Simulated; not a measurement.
Base system: V$_{2}$GeC (space group P6_3/mmc, No. 194; a = 2.969 Å, c = 12.087 Å; a cell from a computed database, its experimental status unchecked).

Structures relaxed with PBEsol (plane waves to 420 eV, PAW, no spin-orbit coupling).

Base:

Simulated powder pattern, Co Kα, λ = 1.79026 Å (kinematic, ideal powder, no thermal factors, no anomalous dispersion; the 10 strongest lines at most, above 2 %, up to 2θ = 90°):

```
2θ (°)  I/Imax (%)    hkl
------  ----------  -----
17.04          2.4  (002)
40.75           22  (100)
41.70          2.6  (101)
44.46          3.8  (102)
48.79          100  (103)
52.76           15  (006)
61.09          2.8  (105)
68.73           14  (106)
74.17           20  (110)
88.26          2.5  (200)
```

Modification: the cell is scaled by 0.9482 in all directions, atoms relaxed at fixed cell.

Q: Where do the lines fall after the change?

A: 
Simulated powder pattern, Co Kα, λ = 1.79026 Å (kinematic, ideal powder, no thermal factors, no anomalous dispersion; the 10 strongest lines at most, above 2 %, up to 2θ = 90°):

| 2θ (°) | I/Imax (%) | hkl |
|---|---|---|
| 17.97 | 4.8 | (002) |
| 43.08 | 23 | (100) |
| 44.09 | 2.2 | (101) |
| 47.03 | 4.6 | (102) |
| 51.64 | 100 | (103) |
| 55.89 | 15 | (006) |
| 64.83 | 4.9 | (105) |
| 73.07 | 13 | (106) |
| 78.98 | 21 | (110) |

The indices refer to the base's conventional cell; one index is shown for lines that coincide.

The cells carry an imposed strain or load. Whether these cells are dynamically stable was not tested. Seeded moments were not kept for the base. The final runs are not spin-polarised.

The program is a quantum-chemistry and plane-wave code.
